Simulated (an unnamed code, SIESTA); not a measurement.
GaPPt5 (P4/mmm, 7 atoms in the cell) computed with different codes at matched settings

Self-consistent single point.

```xyz
7
Lattice="3.8487 0.0000 0.0000 0.0000 3.8487 0.0000 0.0000 0.0000 6.7634" Properties=species:S:1:pos:R:3 pbc="T T T"
Ga     1.9243     1.9243     0.0000
P      0.0000     0.0000     3.3817
Pt     0.0000     1.9243     1.9609
Pt     0.0000     1.9243     4.8026
Pt     1.9243     0.0000     1.9609
Pt     1.9243     0.0000     4.8026
Pt     0.0000     0.0000     0.0000
```

Shared settings, as the unnamed code writes them: kpoints.mp_grid.grid = 7 7 4; magnetization.spin_orbit = true; scf.occupations.method = gaussian; scf.occupations.width = 0.1 eV. Potentials and cutoffs stand in the table.

```
code                                                                                                                                                               model  pressure (GPa)  largest force (eV/Å)       cutoff
------  ----------------------------------------------------------------------------------------------------------------------------------------------------------------  --------------  --------------------  -----------
SIESTA  GGA PBEsol with spin-orbit coupling, numerical atomic orbitals DZP, PseudoDojo PBEsol fully relativistic norm-conserving potentials (rewritten from UPF to PSML)               –                 0.170  grid 350 Ry
unnamed                                                                                                         PBEsol with spin-orbit coupling, PAW files made with PBE            9.79                 0.006       420 eV
```

A dash marks a value that a program does not give, or that is left out as unsure.

The spread over the programs that give each value: largest force within 0.164 eV/Å.

SIESTA uses small atom-centred bases, whose incompleteness enters pressures, forces and empty levels differently from a plane-wave cutoff.

The starting cell comes from a database of computed structures (which also holds hypothetical and non-ambient phases and stackings), without a prior relaxation at this level. Its lattice was rescaled by a random factor within 2.5 % of one.

Keys are those of the unnamed code.
